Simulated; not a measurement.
System: Ga-vacancy pair (Ga on one host Ti site, one O site vacant) in tetragonal SrTiO3 (charge state +1). The step: a nearby O atom hops onto the vacant site (Ga-vacancy distance between ideal sites 1.97 → 4.41 Å); the atom moves 2.30 Å along (-0.21, 0.21, -0.20) of the unit cell; the moving atom starts with neighbours Ti at 1.93, Ti at 2.06 Å and ends with Ga at 2.08; Ti at 1.91 Å. A PBE band (plane-wave PAW, one k-point at (0.250, 0.250, 0.250), 80 host sites, 45 SCF runs with any check of the saddle's order, static, no finite-size correction) gives a forward barrier of 0.50 eV. The saddle point's order was not checked. The charge state is imposed; whether it is stable for some Fermi level was not computed. Forms of the defect that were not tried may lie lower.

Single points at the band's start and saddle point can refine it. Rough cost of one point, in units of the band's mean SCF on the same machine:

```
Level                                                   Cost of one point
------------------------------------------------------  -----------------
PBE, a 2×2×2 k-point mesh shifted by half a step                  about 4
r2SCAN at 500 eV, one k-point at (0.250, 0.250, 0.250)            about 2
```

Problem. Which of these move the barrier by more than 0.1 eV, and how far does each move it?

Solution. Not one does. PBE, a 2×2×2 k-point mesh shifted by half a step: -0.01 eV; r2SCAN at 500 eV, one k-point at (0.250, 0.250, 0.250): +0.05 eV. Each functional is compared with PBE at the same k-points.

The program is a code for electronic structure.
